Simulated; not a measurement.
Antifluorite Rb₂S was calculated with LDA (plane waves, PAW).

Settings: plane-wave cutoff 520 eV, 8×8×8 k mesh, Fermi–Dirac smearing 0.01 eV, scalar-relativistic PAW data made under PBE.

Pressure at four volumes; x = ln(V/35.479 Å³). One pressure is withheld.

```
V (Å³/atom)        x  P (GPa)
-----------  -------  -------
33.350       -0.0619    1.478
35.479        0.0000    0.000
36.898        0.0392   -0.747
37.608        0.0583        ?
```

Q: Pass a parabola P(x) through the three rows shown, estimate the bulk modulus and its pressure derivative near zero pressure, and predict the withheld pressure.

A: Slopes between the rows: (0.000 − (1.478))/(0.0000 − (-0.0619)) = -23.88 and (-0.747 − (0.000))/(0.0392 − (0.0000)) = -19.06 GPa. Their difference over the span 0.1011 is c = 4.82/0.1011 = 47.7 GPa, so P(x) = 1.478 + (-23.88)(x − (-0.0619)) + 47.7 (x − (-0.0619))(x − (0.0000)). At the middle row B = −dP/dx = −[-23.88 + 47.7 × 0.0619] = 20.9 GPa, and B′ = dB/dP = 2c/B = 4.6. At x = 0.0583 the parabola gives -1.058 GPa; the run gives -1.063 GPa. The Birch–Murnaghan fit to the energies at all volumes has B0 = 20.8 GPa and B′ = 4.5.

The program is a quantum-chemistry and plane-wave code.
